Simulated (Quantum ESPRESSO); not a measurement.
# Short convergence ladders for PtAl₂ (I4mm, 3 atoms in the cell)

```
PtAl2
1.0
    2.09577    -2.09577     2.96387
    2.09577     2.09577     2.96387
   -2.09577    -2.09577     2.96387
Al Pt
2 1
Direct
  0.50000   0.75000   0.25000
  0.50000   0.25000   0.75000
  0.01687   0.99157   0.99157
```

Base method: PBE, PSlibrary PAW (PBE) pseudopotentials (plane waves; Quantum ESPRESSO).

Base settings: ecutwfc = 45 Ry; ecutrho = 450 Ry; occupations = smearing; smearing = gaussian; degauss = 0.0073499 Ry; potentials = {Al: Al.pbe-n-kjpaw_psl.1.0.0.UPF, Pt: Pt.pbe-n-kjpaw_psl.1.0.0.UPF}; K_POINTS = automatic 5 5 5 0 0 0; conv_thr = 1e-10 Ry.

The count of work is k-points × plane waves × bands × iterations; it is no time. 

**The k-point mesh at a smearing width of 0.02 eV**

In this ladder: degauss = 0.00147 Ry.

Only quantities that move along the ladder and can be compared are tabulated.

| K_POINTS | free energy less the last step's (meV/atom) | pressure (GPa) | count of work / last |
|---|---|---|---|
| automatic 4 4 4 0 0 0 | 10.62 | 1.69 | 0.044 |
| automatic 6 6 6 0 0 0 | -5.08 | 1.22 | 0.082 |
| automatic 9 9 9 0 0 0 | -3.83 | 1.20 | 0.24 |
| automatic 13 13 13 0 0 0 | -1.30 | 1.25 | 0.67 |
| automatic 15 15 15 0 0 0 | 0.00 | 1.27 | 1.0 |

Coarsest K_POINTS that holds the pressure within 0.2 GPa of the last step, with all finer ones: automatic 6 6 6 0 0 0, at 0.082 of the last step's count of work; the step before is off by 0.42 GPa.

Coarsest K_POINTS that holds the free energy within 2 meV/atom: not settled: the last two steps still differ by 1.3 meV/atom, over half the tolerance, so the ladder does not show it.

**The mesh under tetrahedron occupations**

In this ladder: occupations = tetrahedra_opt; smearing = default; degauss = default.

Only quantities that move along the ladder and can be compared are tabulated.

```csv
K_POINTS,free energy less the last step's (meV/atom),pressure (GPa),largest difference of a force vector from the last step's (eV/Å),count of work / last
automatic 4 4 4 0 0 0,98.03,2.18,0.016,0.061
automatic 5 5 5 0 0 0,64.15,1.50,0.025,0.13
automatic 6 6 6 0 0 0,32.59,1.38,0.005,0.16
automatic 9 9 9 0 0 0,8.01,1.31,0.002,0.26
automatic 15 15 15 0 0 0,0.00,1.28,0.000,1.0
```

Coarsest K_POINTS that holds the forces within 0.01 eV/Å of the last step, with all finer ones: automatic 6 6 6 0 0 0, at 0.16 of the last step's count of work; the step before is off by 0.025 eV/Å.

Coarsest K_POINTS that holds the pressure within 0.2 GPa of the last step, with all finer ones: automatic 6 6 6 0 0 0, at 0.16 of the last step's count of work; the step before is off by 0.23 GPa.

Coarsest K_POINTS that holds the free energy within 5 meV/atom: not settled: the last two steps still differ by 8.0 meV/atom, over half the tolerance, so the ladder does not show it.

On the base run: the starting cell has typed, rounded lattice constants, without a prior relaxation at this level. Its lattice was rescaled by up to half a per cent. One atom was moved a little off its site on purpose. Spin polarisation is off.
